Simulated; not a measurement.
# Na2S under a change: biaxial strain +3.00 %, plane normal [001], relaxed out of plane

Take Na2S in the anti-fluorite structure (space group Fm-3m, No. 225; a = 6.568 Å) as the base. Axes: x, y, z lie along the cube axes.

It is then changed as follows: biaxial strain +3.00 %, plane normal [001], relaxed out of plane (Cartesian); in-plane vectors clamped, the third vector and the atoms free.

The values are results of PBE/PAW, no spin-orbit coupling, not measurements. Settings: 9×9×9 k-points, 0.05 eV Fermi–Dirac smearing.

| quantity | base | changed | shift |
|---|---|---|---|
| volume per atom | 23.61 Å³ | 24.65 Å³ | +1.04 Å³ |
| space group | Fm-3m (No. 225) | I4/mmm (No. 139) | – |
| shortest interatomic distance | 2.844 Å | 2.887 Å | +0.043 Å |
| energy relative to the base (free energy F) | 0 meV/atom | +7.7 meV/atom | +7.7 meV/atom |
| pressure (mean of the normal stresses, compression positive) | 0.0 kbar | -11.2 kbar | -11.2 kbar |
| band gap | 2.45 eV | 2.25 eV | -0.193 eV |
| gap character | direct at Γ | direct at Γ | – |
| electron mass | 0.29 mₑ (at Γ) | 0.29 mₑ (at Γ) | – |
| hole mass | – | 0.43 mₑ along k, 2.7 mₑ across (at Γ) | – |
| valence-band top at Γ (three highest levels, from the VBM) | 0.00, 0.00, 0.00 eV | 0.00, -0.07, -0.07 eV | – |
| out-of-plane strain | – | -1.58 % | – |
| ratio −ε⊥/ε∥ | – | 0.53 | – |
| mean in-plane stress (compression positive) | – | -1.7 GPa | – |

Effective masses come from finite differences of ±0.01 Å⁻¹. Along k means along the line from Γ to the band edge. Stability against distortions was not tested. Labels are those of the standard path for the cell's own space group.
